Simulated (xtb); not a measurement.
xtb 6.7.1, GFN2-xTB: Mn(Cp)(CO)3 cation ([O+]#[C-]->[Mn+](<-[C-]#[O+])<-[C-]#[O+].c1cc[cH-]c1), charge +1, multiplicity 2, 17 atoms. The geometry is a generated start, not checked to be a minimum at this level.

* **run flags**: --grad
* **method**: GFN2-xTB
* **--acc**: 1 (default)
* **--etemp (K)**: 300 (default)
* **basis functions**: 59
* **valence electrons**: 61

```xyz
17

Mn    -0.5710     0.2001     0.2702
C      1.1665     0.7492    -0.9119
C      0.4661    -0.2901    -1.5657
C      0.4756    -1.4258    -0.7142
C      1.1703    -1.0811     0.4658
C      1.5839     0.2707     0.3537
H      1.4508     1.6948    -1.3544
H      0.1475    -0.2810    -2.5991
H      0.1553    -2.4219    -0.9890
H      1.4626    -1.7672     1.2498
H      2.2622     0.7791     1.0261
O     -1.1178    -0.1250     3.1321
C     -0.9390     0.0112     2.0065
O     -3.1582    -0.8503    -0.6231
C     -2.1662    -0.4114    -0.2493
O     -1.3188     3.0344     0.2400
C     -1.0697     1.9141     0.2625
```

Charge 1 and multiplicity 2 are set for this test and not shown to be the ground state. GFN-xTB has no spin term: --uhf 1 sets the occupations alone.

One run each on 1 thread. Values of broydamp tried: 0.02, 0.05, 0.1, 0.2, 0.4 (default), 0.6, 0.8, 1.

Problem. How does the count of SCC iterations change with broydamp, and where is it least?

Solution. Fewest SCC iterations, within one of each other: 0.2 with 17, 0.4 (default) with 17, 0.6 with 18. The count rises to 28 at 0.02. All converge to one solution.

```json
[
 {"broydamp": "0.02", "SCC iterations": "28", "end": "same solution"},
 {"broydamp": "0.05", "SCC iterations": "24", "end": "same solution"},
 {"broydamp": "0.1", "SCC iterations": "21", "end": "same solution"},
 {"broydamp": "0.2", "SCC iterations": "17", "end": "same solution"},
 {"broydamp": "0.4 (default)", "SCC iterations": "17", "end": "same solution"},
 {"broydamp": "0.6", "SCC iterations": "18", "end": "same solution"},
 {"broydamp": "0.8", "SCC iterations": "21", "end": "same solution"},
 {"broydamp": "1", "SCC iterations": "23", "end": "same solution"}
]
```
